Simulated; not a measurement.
Starting geometry of a relaxation of a model of amorphous Si71 on silicon (001), as an ab initio quench left it, thermal displacements included (the thermostat lags, so the frame can be far hotter than the set 300 K). It is a model cell: composition and starting density were chosen by hand.

```yaml
crystal:
  lattice:
    - [11.60360, 0.00000, 0.00000]
    - [0.00000, 11.60360, 0.00000]
    - [0.00000, 0.00000, 22.14301]
  atoms:
    - { symbol: Si, position: [0.01487, 0.98894, 0.01377] }
    - { symbol: Si, position: [0.00926, 0.32646, 0.01105] }
    - { symbol: Si, position: [0.00060, 0.65760, 0.01546] }
    - { symbol: Si, position: [0.33181, 0.99289, 0.01150] }
    - { symbol: Si, position: [0.32374, 0.32815, 0.02407] }
    - { symbol: Si, position: [0.33180, 0.68226, 0.01633] }
    - { symbol: Si, position: [0.67274, 0.98989, 0.01544] }
    - { symbol: Si, position: [0.66499, 0.33062, 0.00460] }
    - { symbol: Si, position: [0.66836, 0.66239, 0.01450] }
    - { symbol: Si, position: [0.00328, 0.15841, 0.07560] }
    - { symbol: Si, position: [0.00156, 0.49589, 0.07692] }
    - { symbol: Si, position: [0.00084, 0.82090, 0.07918] }
    - { symbol: Si, position: [0.32483, 0.15055, 0.07627] }
    - { symbol: Si, position: [0.33346, 0.50907, 0.07687] }
    - { symbol: Si, position: [0.32236, 0.83984, 0.07732] }
    - { symbol: Si, position: [0.66535, 0.16328, 0.07162] }
    - { symbol: Si, position: [0.67528, 0.49204, 0.07573] }
    - { symbol: Si, position: [0.67480, 0.83985, 0.08137] }
    - { symbol: Si, position: [0.16667, 0.16667, 0.13706] }
    - { symbol: Si, position: [0.16667, 0.50002, 0.13706] }
    - { symbol: Si, position: [0.16667, 0.83336, 0.13706] }
    - { symbol: Si, position: [0.50002, 0.16667, 0.13706] }
    - { symbol: Si, position: [0.50002, 0.50002, 0.13706] }
    - { symbol: Si, position: [0.50002, 0.83336, 0.13706] }
    - { symbol: Si, position: [0.83336, 0.16667, 0.13706] }
    - { symbol: Si, position: [0.83336, 0.50002, 0.13706] }
    - { symbol: Si, position: [0.83336, 0.83336, 0.13706] }
    - { symbol: Si, position: [0.16667, 0.00000, 0.19880] }
    - { symbol: Si, position: [0.16667, 0.33334, 0.19880] }
    - { symbol: Si, position: [0.16667, 0.66669, 0.19880] }
    - { symbol: Si, position: [0.50002, 0.00000, 0.19880] }
    - { symbol: Si, position: [0.50002, 0.33334, 0.19880] }
    - { symbol: Si, position: [0.50002, 0.66669, 0.19880] }
    - { symbol: Si, position: [0.83336, 0.00000, 0.19880] }
    - { symbol: Si, position: [0.83336, 0.33334, 0.19880] }
    - { symbol: Si, position: [0.83336, 0.66669, 0.19880] }
    - { symbol: Si, position: [0.00000, 0.00000, 0.26058] }
    - { symbol: Si, position: [0.00000, 0.33334, 0.26058] }
    - { symbol: Si, position: [0.00000, 0.66669, 0.26058] }
    - { symbol: Si, position: [0.33334, 0.00000, 0.26058] }
    - { symbol: Si, position: [0.33334, 0.33334, 0.26058] }
    - { symbol: Si, position: [0.33334, 0.66669, 0.26058] }
    - { symbol: Si, position: [0.66669, 0.00000, 0.26058] }
    - { symbol: Si, position: [0.66669, 0.33334, 0.26058] }
    - { symbol: Si, position: [0.66669, 0.66669, 0.26058] }
    - { symbol: Si, position: [0.01937, 0.16569, 0.32273] }
    - { symbol: Si, position: [0.99349, 0.50532, 0.32362] }
    - { symbol: Si, position: [0.00751, 0.83386, 0.32231] }
    - { symbol: Si, position: [0.34560, 0.17211, 0.32125] }
    - { symbol: Si, position: [0.32395, 0.50423, 0.32347] }
    - { symbol: Si, position: [0.33633, 0.83813, 0.32061] }
    - { symbol: Si, position: [0.67966, 0.15278, 0.32752] }
    - { symbol: Si, position: [0.65639, 0.49725, 0.31701] }
    - { symbol: Si, position: [0.66306, 0.83872, 0.32103] }
    - { symbol: Si, position: [0.17802, 0.17656, 0.39478] }
    - { symbol: Si, position: [0.16074, 0.53343, 0.38335] }
    - { symbol: Si, position: [0.17527, 0.84593, 0.38318] }
    - { symbol: Si, position: [0.51126, 0.15555, 0.39165] }
    - { symbol: Si, position: [0.49468, 0.50969, 0.38425] }
    - { symbol: Si, position: [0.50236, 0.82832, 0.38855] }
    - { symbol: Si, position: [0.86225, 0.14155, 0.38445] }
    - { symbol: Si, position: [0.81532, 0.50321, 0.37168] }
    - { symbol: Si, position: [0.83844, 0.82448, 0.37854] }
    - { symbol: Si, position: [0.18767, 0.68874, 0.44359] }
    - { symbol: Si, position: [0.33660, 0.62689, 0.51006] }
    - { symbol: Si, position: [0.54638, 0.55939, 0.80400] }
    - { symbol: Si, position: [0.06986, 0.52372, 0.82842] }
    - { symbol: Si, position: [0.44294, 0.47446, 0.88540] }
    - { symbol: Si, position: [0.88354, 0.78963, 0.79729] }
    - { symbol: Si, position: [0.69964, 0.27244, 0.87216] }
    - { symbol: Si, position: [0.92408, 0.57176, 0.52370] }
    - { symbol: Si, position: [0.83940, 0.13609, 0.72930] }
    - { symbol: Si, position: [0.84223, 0.14626, 0.55430] }
    - { symbol: Si, position: [0.02537, 0.39369, 0.51760] }
    - { symbol: Si, position: [0.17633, 0.99884, 0.94023] }
    - { symbol: Si, position: [0.84861, 0.97139, 0.44949] }
    - { symbol: Si, position: [0.31576, 0.97876, 0.83926] }
    - { symbol: Si, position: [0.88275, 0.86011, 0.61333] }
    - { symbol: Si, position: [0.97462, 0.35758, 0.76806] }
    - { symbol: Si, position: [0.73788, 0.29970, 0.76724] }
    - { symbol: Si, position: [0.51512, 0.18812, 0.88263] }
    - { symbol: Si, position: [0.06328, 0.33836, 0.67916] }
    - { symbol: Si, position: [0.96123, 0.98405, 0.53820] }
    - { symbol: Si, position: [0.74835, 0.39583, 0.45588] }
    - { symbol: Si, position: [0.15382, 0.15565, 0.70321] }
    - { symbol: Si, position: [0.82058, 0.66195, 0.43888] }
    - { symbol: Si, position: [0.14711, 0.84674, 0.79470] }
    - { symbol: Si, position: [0.28519, 0.42248, 0.52159] }
    - { symbol: Si, position: [0.55439, 0.33076, 0.44449] }
    - { symbol: Si, position: [0.90636, 0.82603, 0.90313] }
    - { symbol: Si, position: [0.84790, 0.00058, 0.95168] }
    - { symbol: Si, position: [0.89346, 0.24572, 0.63962] }
    - { symbol: Si, position: [0.49840, 0.90451, 0.96972] }
    - { symbol: Si, position: [0.06096, 0.99576, 0.74423] }
    - { symbol: Si, position: [0.84466, 0.65899, 0.95262] }
    - { symbol: Si, position: [0.50118, 0.99530, 0.87791] }
    - { symbol: Si, position: [0.68984, 0.06215, 0.49364] }
    - { symbol: Si, position: [0.86879, 0.52217, 0.87351] }
    - { symbol: Si, position: [0.53530, 0.38552, 0.74308] }
    - { symbol: Si, position: [0.48241, 0.32282, 0.95576] }
    - { symbol: Si, position: [0.66719, 0.68722, 0.50273] }
    - { symbol: Si, position: [0.74307, 0.38697, 0.63599] }
    - { symbol: Si, position: [0.15748, 0.35798, 0.44505] }
    - { symbol: Si, position: [0.82850, 0.49094, 0.72846] }
    - { symbol: Si, position: [0.40739, 0.30605, 0.81027] }
    - { symbol: Si, position: [0.87621, 0.93918, 0.71606] }
    - { symbol: Si, position: [0.83980, 0.35571, 0.93786] }
    - { symbol: Si, position: [0.46914, 0.33560, 0.54183] }
    - { symbol: Si, position: [0.27395, 0.16864, 0.79180] }
    - { symbol: Si, position: [0.23257, 0.48860, 0.88673] }
    - { symbol: Si, position: [0.86004, 0.16442, 0.89277] }
    - { symbol: Si, position: [0.98976, 0.15911, 0.80683] }
    - { symbol: Si, position: [0.44988, 0.15029, 0.59942] }
    - { symbol: Si, position: [0.74067, 0.50980, 0.54696] }
    - { symbol: Si, position: [0.53463, 0.32673, 0.64271] }
    - { symbol: Si, position: [0.74925, 0.62410, 0.79568] }
    - { symbol: Si, position: [0.22207, 0.00318, 0.44839] }
    - { symbol: Si, position: [0.11214, 0.82082, 0.89793] }
    - { symbol: Si, position: [0.52750, 0.98436, 0.54371] }
    - { symbol: Si, position: [0.24302, 0.12266, 0.60937] }
    - { symbol: Si, position: [0.99254, 0.69358, 0.59334] }
    - { symbol: Si, position: [0.17570, 0.74626, 0.54359] }
    - { symbol: Si, position: [0.43520, 0.98568, 0.44901] }
    - { symbol: Si, position: [0.49899, 0.69855, 0.95046] }
    - { symbol: Si, position: [0.17166, 0.32832, 0.94617] }
    - { symbol: Si, position: [0.01031, 0.55120, 0.67737] }
    - { symbol: Si, position: [0.88459, 0.26108, 0.47512] }
    - { symbol: Si, position: [0.05362, 0.67859, 0.76294] }
    - { symbol: Si, position: [0.50105, 0.66481, 0.44827] }
    - { symbol: Si, position: [0.17222, 0.16560, 0.88143] }
    - { symbol: Si, position: [0.17178, 0.64770, 0.95501] }
    - { symbol: Si, position: [0.68907, 0.87292, 0.55532] }
    - { symbol: Si, position: [0.17238, 0.32554, 0.58450] }
    - { symbol: Si, position: [0.16630, 0.95850, 0.54353] }
```

Computed with PBE, scalar-relativistic without spin-orbit coupling (plane waves to 420 eV, PAW). Sampling: the zone centre alone; Fermi-Dirac width 0.05 eV; no spin polarisation. One k-point is coarse where levels lie close to the Fermi energy, as here: forces can move by some tenths of an eV/Å on a denser mesh. The cell may change along c alone.

Cut-offs for bonds: Si-Si 2.70 Å.

What does the relaxation do?

The energy falls by 58 meV/atom in 26 steps, and the largest force component goes from 2.04 to 0.026 eV/Å. The calculation finished and met its thresholds. The volume changes by -1.1 %, to 2949.8 Å³ (the energy change holds a step of up to some meV/atom where a fresh plane-wave basis is taken at the new cell). Stress components of up to 1.0 GPa stay. Mean coordination at one set of cut-offs (metal atoms count anions alone where O, N, F or Cl are present; crystal and film together): Si 4.00 to 3.99. A later run seeded with moments lost them.

How do the atoms move (Å, apart from the cell's own change and a common shift)?


```csv
atom,dx,dy,dz
Si70,-0.65,-1.23,-0.51
Si68,0.01,0.69,0.11
Si80,-0.56,-0.37,-0.07
Si81,-0.51,0.41,0.14
Si97,0.29,-0.34,0.44
Si100,0.18,0.55,0.07
Si116,-0.06,-0.45,0.19
Si104,-0.12,-0.43,0.08
Si96,-0.12,0.33,-0.25
Si69,-0.29,-0.27,-0.15
Si111,-0.41,-0.04,0.04
Si77,-0.07,0.07,-0.40
Si103,0.38,-0.02,-0.08
Si74,0.02,-0.19,-0.33
Si112,-0.27,0.06,0.23
Si105,-0.34,0.11,-0.01
Si94,-0.29,0.10,0.16
Si98,-0.03,-0.09,0.32
Si110,-0.09,0.22,0.22
Si93,0.06,0.17,-0.27
Si73,0.28,-0.13,0.07
Si132,-0.04,-0.24,0.17
Si130,-0.26,0.03,-0.07
Si67,-0.19,-0.09,0.17
Si117,0.21,0.03,-0.16
Si131,0.00,0.26,0.03
Si107,-0.01,-0.18,0.18
Si106,-0.13,-0.21,-0.07
Si72,-0.21,-0.13,-0.04
Si13,0.20,0.12,-0.08
Si71,0.20,-0.09,-0.12
Si123,0.19,0.13,-0.08
Si99,-0.22,-0.10,-0.03
Si55,0.18,0.01,-0.16
Si66,-0.07,-0.03,-0.23
Si109,-0.16,-0.05,-0.17
Si12,0.10,0.20,-0.03
Si90,-0.09,0.04,-0.20
Si79,0.10,-0.02,0.20
Si56,-0.03,-0.20,-0.07
Si121,0.10,-0.15,0.12
Si62,-0.02,-0.02,0.21
Si126,-0.15,0.03,0.15
Si133,-0.19,-0.03,-0.08
Si1,-0.08,0.19,0.03
Si84,-0.15,-0.07,0.13
Si8,0.10,0.12,0.14
Si5,0.13,0.05,-0.15
Si120,-0.08,0.07,-0.17
Si78,-0.10,-0.14,-0.10
Si76,0.08,0.11,-0.14
Si85,-0.15,-0.07,-0.11
Si83,0.08,-0.15,-0.07
Si92,-0.13,-0.05,0.12
Si101,0.03,-0.12,0.14
Si88,0.13,0.09,0.08
Si128,-0.15,-0.03,0.11
Si40,0.17,0.07,0.00
Si64,-0.17,-0.07,-0.01
Si75,-0.11,0.06,0.13
Si31,0.17,0.05,0.01
Si10,0.02,0.17,-0.02
Si3,0.09,0.11,0.10
Si54,0.11,-0.09,0.09
Si124,0.01,0.03,0.16
Si86,0.13,-0.01,0.09
Si114,0.15,-0.04,0.05
Si43,0.15,0.00,0.06
Si37,0.15,0.05,0.01
Si65,-0.13,0.09,-0.01
Si119,0.03,0.15,0.05
Si51,0.13,-0.05,-0.06
Si95,0.03,0.13,0.06
Si115,0.12,-0.05,-0.07
Si15,0.13,-0.01,0.07
Si122,-0.06,0.11,0.08
Si118,-0.06,0.13,-0.01
Si82,-0.12,0.01,-0.08
Si28,0.13,0.04,0.02
Si2,-0.02,0.13,-0.05
Si134,0.05,0.09,-0.10
Si57,0.12,-0.01,-0.06
Si52,0.07,0.11,0.01
Si34,0.12,0.05,0.02
Si113,-0.07,0.08,-0.08
Si27,0.12,0.03,0.05
Si6,0.06,-0.08,0.08
Si47,-0.05,-0.11,0.00
Si18,0.03,-0.09,-0.07
Si21,0.05,0.01,0.11
Si63,0.10,-0.03,0.06
Si58,0.07,0.06,-0.07
Si17,0.01,0.11,-0.01
Si49,0.11,0.03,0.03
Si89,-0.09,0.04,-0.04
Si41,0.09,0.06,-0.01
Si125,0.09,0.05,0.02
Si22,0.10,0.00,-0.05
Si42,0.09,0.02,-0.07
Si7,-0.03,-0.02,-0.10
Si87,0.07,0.07,-0.04
Si59,0.00,-0.10,0.04
Si33,0.05,0.03,-0.08
Si129,-0.04,-0.01,0.10
Si24,0.08,0.06,-0.01
Si9,0.06,0.08,-0.02
Si19,0.09,0.00,-0.04
Si91,-0.06,-0.08,0.02
Si127,-0.08,-0.05,-0.01
Si61,0.01,0.09,0.02
Si29,0.09,-0.01,0.00
Si32,0.09,0.00,-0.03
Si14,0.02,-0.09,0.01
Si26,0.08,0.00,0.05
Si23,0.08,0.00,-0.04
Si50,0.08,0.03,-0.03
Si16,0.06,0.02,-0.06
Si38,0.08,-0.03,0.00
Si36,0.07,0.03,0.03
Si48,0.07,0.03,-0.01
Si44,0.05,-0.04,0.05
Si53,-0.02,0.07,0.02
Si39,0.04,-0.02,0.06
Si4,0.06,-0.01,-0.05
Si20,0.05,0.00,0.05
Si46,0.06,0.02,0.03
Si45,0.01,0.04,-0.05
Si30,0.02,-0.02,0.06
Si25,0.03,0.01,-0.05
Si11,0.06,0.02,0.01
Si35,0.04,-0.02,0.02
Si108,-0.02,-0.02,-0.03
Si102,-0.04,0.00,0.02
Si60,0.00,0.02,-0.02
```
